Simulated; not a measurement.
Lowest of 12 computed structures of the (210) face of germanium against the chemical potentials of H and Cl, with its surface energy in J/m². Each slab's bottom is built like the top and closed by H; its share is half the symmetric H-closed slab's excess energy. Atoms count from the bulk crystal, ½ H2 and ½ Cl2 at 0 K; no zero-point or thermal terms; pairings within the small cells named, not the largest reconstructions. Small differences also carry the error of unlike k-meshes. Structures: A: no caps; B: rebonded: 1 pair of surface atoms bonded, Cl on every dangling bond.

Level of theory: PBE (plane waves to 420 eV, PAW).

```json
[
 {"Δμ(H) (eV)": "-1.6", "Δμ(Cl) = -2.6 eV": "A 0.94", "Δμ(Cl) = -2.2 eV": "[?]", "Δμ(Cl) = -1.9 eV": "A 0.94", "Δμ(Cl) = -1.6 eV": "B 0.77", "Δμ(Cl) = -1.3 eV": "B 0.51"},
 {"Δμ(H) (eV)": "-1.3", "Δμ(Cl) = -2.6 eV": "A 0.94", "Δμ(Cl) = -2.2 eV": "A 0.94", "Δμ(Cl) = -1.9 eV": "[?]", "Δμ(Cl) = -1.6 eV": "B 0.77", "Δμ(Cl) = -1.3 eV": "B 0.51"},
 {"Δμ(H) (eV)": "-1.0", "Δμ(Cl) = -2.6 eV": "A 0.94", "Δμ(Cl) = -2.2 eV": "A 0.94", "Δμ(Cl) = -1.9 eV": "A 0.94", "Δμ(Cl) = -1.6 eV": "B 0.77", "Δμ(Cl) = -1.3 eV": "B 0.51"},
 {"Δμ(H) (eV)": "-0.7", "Δμ(Cl) = -2.6 eV": "A 0.94", "Δμ(Cl) = -2.2 eV": "A 0.94", "Δμ(Cl) = -1.9 eV": "A 0.94", "Δμ(Cl) = -1.6 eV": "B 0.77", "Δμ(Cl) = -1.3 eV": "[?]"},
 {"Δμ(H) (eV)": "-0.4", "Δμ(Cl) = -2.6 eV": "A 0.94", "Δμ(Cl) = -2.2 eV": "A 0.94", "Δμ(Cl) = -1.9 eV": "A 0.94", "Δμ(Cl) = -1.6 eV": "B 0.77", "Δμ(Cl) = -1.3 eV": "[?]"}
]
```

**Question.** Fill in the missing entries.

**Answer.** 
- -1.6, Δμ(Cl) = -2.2 eV: A 0.94
- -1.3, Δμ(Cl) = -1.9 eV: A 0.94
- -0.7, Δμ(Cl) = -1.3 eV: B 0.51
- -0.4, Δμ(Cl) = -1.3 eV: B 0.51
